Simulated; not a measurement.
A self-consistent single point of zinc-blende InN (not its wurtzite ground state) with one atom displaced, which lowers the symmetry to R3m (2 atoms in the cell), with the unnamed code.

Method of the run: LDA (PW92), default PAW files made with PBE (plane waves; the unnamed code).

```yaml
crystal:
  lattice:
    - [0.00000, 2.47755, 2.47755]
    - [2.47755, 0.00000, 2.47755]
    - [2.47755, 2.47755, 0.00000]
  atoms:
    - { symbol: In, position: [0.00583, 0.00583, 0.00583] }
    - { symbol: N, position: [0.25000, 0.25000, 0.25000] }
```

Reference input (self-consistent single point, DFT, LDA (PW92), plane waves, default PAW files made with PBE): basis.ecutwfc = 420 eV; kpoints.mp_grid.grid = 9 9 9; hamiltonian.xc = lda; hamiltonian.pseudopotentials = {kind: paw} (the program's default PAW files); scf.occupations.method = fermi_dirac; scf.occupations.width = 0.02 eV. This run's input differs from it in these lines:

Unnamed-code input:
```diff
@@ -12,3 +12,3 @@
 kpoints:
-  mp_grid: { grid: [9, 9, 9] }
+  mp_grid: { grid: [15, 15, 15] }
 hamiltonian:
@@ -17,3 +17,3 @@
 scf:
-  occupations: { method: fermi_dirac, width: 0.02 }
+  occupations: { method: fermi_dirac, width: 0.5 }
 output:
```

Output, abridged:

```
SCF iter   1: F=—  HF=-5831.093781 eV  |F-HF|=—  |Δ(HF+E_count)|=         —  Δρ=1.74e-2  dr2=1.01e-1  ethr=1.77e-3  ⟨swp⟩=4.2  Hψ=24219  notcnv=0
all-band conjugate gradients solve this SCF's bands
preconditioner: auto → none
SCF iter   2: F=—  HF=-5831.078316 eV  |F-HF|=—  |Δ(HF+E_count)|=   1.55e-2  Δρ=1.11e-2  dr2=4.85e-2  ethr=5.62e-4  ⟨swp⟩=1.0  Hψ=7912  notcnv=0
SCF iter   3: F=—  HF=-5831.065845 eV  |F-HF|=—  |Δ(HF+E_count)|=   1.25e-2  Δρ=2.35e-3  dr2=1.21e-3  ethr=2.70e-4  ⟨swp⟩=1.6  Hψ=5467  notcnv=0
SCF iter   4: F=—  HF=-5831.065358 eV  |F-HF|=—  |Δ(HF+E_count)|=   4.86e-4  Δρ=3.09e-4  dr2=1.34e-5  ethr=6.70e-6  ⟨swp⟩=2.0  Hψ=7796  notcnv=0
SCF iter   5: F=—  HF=-5831.065365 eV  |F-HF|=—  |Δ(HF+E_count)|=   6.31e-6  Δρ=4.16e-5  dr2=3.80e-7  ethr=7.47e-8  ⟨swp⟩=2.8  Hψ=8970  notcnv=0
SCF iter   6: F=-5831.065365 eV  HF=-5831.065365 eV  |F-HF|=2.02e-9  |Δ(HF+E_count)|=   8.64e-8  Δρ=6.44e-6  dr2=6.82e-9  ethr=5.56e-10  ⟨swp⟩=6.1  Hψ=24673  notcnv=0
SCF 1 converged in 6 iterations: F = -5831.065365 eV  dr2 = 6.82e-9
Free energy (F): -5831.065365 eV
Internal energy: -5830.888397 eV  (E = F + TS)
E sigma→0 (E₀):  -5830.976881 eV
Entropy (-TS):   -0.176968 eV (-88.484 meV/atom)
Fermi energy:    10.423537 eV
--- Forces (eV/Å), atoms counted from 1 ---
  atom   1  In    -0.31730486    -0.31730486    -0.31730486
  atom   2  N      0.31727413     0.31727413     0.31727413
--- Stress (GPa, compression-positive) ---
       -0.295401       1.611681       1.611681
        1.611681      -0.295401       1.611681
        1.611681       1.611681      -0.295401
  P = ⅓ Tr σ = -0.2954 GPa (-2.954 kbar)
  The stress holds the Pulay correction. Without it, at fixed plane waves, as pw.x and ABINIT print it: P = -0.7569 GPa
```

The run converged in 6 iterations. Against the reference run the free energy falls by 26.5 meV/atom, the pressure goes from -1.09 to -0.30 GPa and the largest force moves little (0.551 to 0.550 eV/Å).

The starting cell has typed, rounded lattice constants, without a prior relaxation at this level. Its lattice was rescaled by up to half a per cent. One atom was moved a little off its site on purpose. The unnamed code's pressure includes its estimate of the finite-basis (Pulay) stress. The run gives no clean gap (levels at the Fermi energy touch, overlap or are partly filled at this smearing), which alone does not show that the compound is a metal.
